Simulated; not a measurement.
Cell of (AlP)6/(GaP)6 zinc blende (001) superlattice on Si -3.0%, with its geometry taken from a PBE run:

```xyz
24
Lattice="3.7530 0.0000 0.0000 0.0000 3.7530 0.0000 0.0000 0.0000 34.0683" Properties=species:S:1:pos:R:3 pbc="T T T"
Al     0.0000     0.0000    -0.0161
P      1.8765     0.0000     1.4066
Al     1.8765     1.8765     2.8295
P      0.0000     1.8765     4.2523
Al     0.0000     0.0000     5.6749
P      1.8765     0.0000     7.0976
Al     1.8765     1.8765     8.5202
P      0.0000     1.8765     9.9429
Al     0.0000     0.0000    11.3656
P      1.8765     0.0000    12.7885
Al     1.8765     1.8765    14.2113
P      0.0000     1.8765    15.6296
Ga     0.0000     0.0000    17.0502
P      1.8765     0.0000    18.4665
Ga     1.8765     1.8765    19.8825
P      0.0000     1.8765    21.2988
Ga     0.0000     0.0000    22.7152
P      1.8765     0.0000    24.1317
Ga     1.8765     1.8765    25.5482
P      0.0000     1.8765    26.9647
Ga     0.0000     0.0000    28.3810
P      1.8765     0.0000    29.7970
Ga     1.8765     1.8765    31.2133
P      0.0000     1.8765    32.6339
```

Computed with HSE06 with spin-orbit coupling (plane waves to 420 eV, PAW).  Its k-point mesh 5×5×1, Fermi–Dirac width 0.01 eV. HSE06 ran on meshes of its own (5×5×1); its edges and gaps are taken over the mesh and over extra points off it, mostly where PBE has its edges.

Q: Give the plane-averaged electrostatic potential energy of an electron along the normal (the smooth PAW potential), about its mean over the cell.

A: 
| z (Å) | V (eV) |
|---|---|
| 0.000 | 1.63 |
| 0.568 | 1.27 |
| 1.136 | -1.90 |
| 1.703 | -1.73 |
| 2.271 | 1.29 |
| 2.839 | 1.63 |
| 3.407 | 1.27 |
| 3.975 | -1.86 |
| 4.542 | -1.78 |
| 5.110 | 1.29 |
| 5.820 | 1.60 |
| 6.388 | 0.97 |
| 6.956 | -2.56 |
| 7.523 | -0.76 |
| 8.091 | 1.40 |
| 8.659 | 1.61 |
| 9.227 | 0.99 |
| 9.795 | -2.54 |
| 10.362 | -0.81 |
| 10.930 | 1.39 |
| 11.498 | 1.61 |
| 12.066 | 1.02 |
| 12.634 | -2.51 |
| 13.201 | -0.86 |
| 13.769 | 1.39 |
| 14.337 | 1.61 |
| 14.905 | 0.98 |
| 15.473 | -2.51 |
| 16.041 | -0.78 |
| 16.608 | 1.03 |
| 17.318 | 0.81 |
| 17.886 | 0.36 |
| 18.454 | -2.81 |
| 19.021 | 0.21 |
| 19.589 | 0.83 |
| 20.157 | 0.81 |
| 20.725 | 0.33 |
| 21.293 | -2.81 |
| 21.861 | 0.26 |
| 22.428 | 0.82 |
| 22.996 | 0.82 |
| 23.564 | 0.29 |
| 24.132 | -2.81 |
| 24.700 | 0.29 |
| 25.267 | 0.82 |
| 25.835 | 0.82 |
| 26.403 | 0.26 |
| 26.971 | -2.81 |
| 27.539 | 0.33 |
| 28.106 | 0.81 |
| 28.816 | 0.98 |
| 29.384 | -0.82 |
| 29.952 | -2.50 |
| 30.520 | 0.93 |
| 31.087 | 0.71 |
| 31.655 | 1.03 |
| 32.223 | -0.78 |
| 32.791 | -2.51 |
| 33.359 | 0.98 |
| 33.926 | 1.61 |
